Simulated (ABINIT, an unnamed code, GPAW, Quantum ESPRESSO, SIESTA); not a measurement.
# Code comparison for TaMo (Cmmm, 2 atoms in the cell)

Self-consistent single point.

```xyz
2
Lattice="1.6097 -2.3294 0.0000 1.6097 2.3294 0.0000 0.0000 0.0000 4.4600" Properties=species:S:1:pos:R:3 pbc="T T T"
Ta     1.6097     0.0000     2.2300
Mo     0.0000     0.0000     0.0000
```

All programs got the same cell, k-point mesh and kind of occupations (in the unnamed code's words: kpoints.mp_grid.grid = 13 13 8; scf.occupations.method = gaussian; scf.occupations.width = 0.02 Ry); potentials, basis and cutoffs are each program's usual ones.

```tsv
code	model	pressure (GPa)	k-points	cutoff
SIESTA	LDA PW92, numerical atomic orbitals DZP, PseudoDojo LDA standard norm-conserving potentials (rewritten from UPF to PSML)	-12.58	683	grid 350 Ry
ABINIT	LDA (PW92), norm-conserving pseudopotentials (PseudoDojo nc-sr-04 LDA standard)	-10.61	245	80 Ry
unnamed code	LDA (PW92), PAW files made with PBE	-9.86	245	30.9 Ry
GPAW	LDA (Perdew-Wang 92), GPAW PAW datasets LDA (gpaw-data 1.0.1)	-10.29	245	550 eV
Quantum ESPRESSO	LDA (PZ), GBRV 1.5 ultrasoft (LDA) pseudopotentials	-11.01	245	40 Ry
```

The spread over the programs that give each value: pressure within 2.72 GPa.

The starting cell comes from a database of computed structures (which also holds hypothetical and non-ambient phases and stackings), without a prior relaxation at this level. On the unnamed code's run: Spin-orbit coupling is off. Spin polarisation is off. In the base run, with a pressure of about -10 GPa the cell is away from its equilibrium volume at this level.

Problem. Why do the programs differ, and what cannot be compared?

Solution. Differences of this kind can come from the potentials, where these differ, and from what each basis and cutoff leave unconverged. The zero of total energies and Fermi levels follows the potentials and each program's conventions, so they are not compared here. SIESTA uses small atom-centred bases, whose incompleteness enters pressures, forces and empty levels differently from a plane-wave cutoff. The unnamed code's pressure is given at a fixed set of plane waves, as the other plane-wave codes print theirs. The smearing widths are practically the same in all programs, so they don't explain the differences. The same LDA comes in different parametrisations, which differ slightly. The programs reduce the same mesh by symmetry to different extents, which changes the work and not the result. In the pressure, SIESTA (by 2.13) lies more than 1 GPa from the median of the plane-wave programs.

Left out of this page: Elk and FLEUR (not drawn, or without a comparable value).

The unnamed code is a quantum-chemistry and plane-wave program.

Keys are those of the unnamed code.
